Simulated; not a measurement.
Cost and result by functional for the adsorption energy of N on the 1x1 (0001) surface of TiB2 (cut with top plane 2 B), one in a 2x2 cell, started at the site 'hollow B', in the program (plane waves, PAW). Single points on the PBE structure, on one kind of machine; costs are rough ratios of the slab run's core time (references not counted) to the cheapest single point. r2SCAN's cost holds its higher cutoff (500 against 420 eV). The yardstick is r2SCAN, the highest level run here, not a measurement.

Set-up: 45 atoms, 9.5 Å thick at the start under the adsorbate (thin: gaps and levels are the slab's own); mesh 5x5x1; 0.1 eV smearing; dipole correction on; 20 atoms held, the rest relaxed; symmetry of the start imposed; no spin, no spin-orbit, no U, no dispersion correction. At the end it is bonded to 3 B + Ti. In PBE it is, or lies within 0.03 eV of, the lowest of the starts that converged. These notes are the PBE run's. Adsorption energies are against ½ N2(g). A negative adsorption energy means that the adsorbate is more stable on the surface than in its reference.

| functional | relative cost | adsorption energy (eV) | less r2SCAN (eV) |
|---|---|---|---|
| RPBE | 1 | 0.52 | 0.25 |
| r2SCAN | 2 | 0.27 | 0.00 |
| PBE (the relaxed run's value) | – | 0.26 | -0.01 |

Of the other levels, PBE lies closest to r2SCAN (-0.01 eV) and RPBE furthest (0.25 eV). Differences are of unrounded values. Closeness to the yardstick is no proof of accuracy.

The program is a quantum-chemistry and plane-wave code.
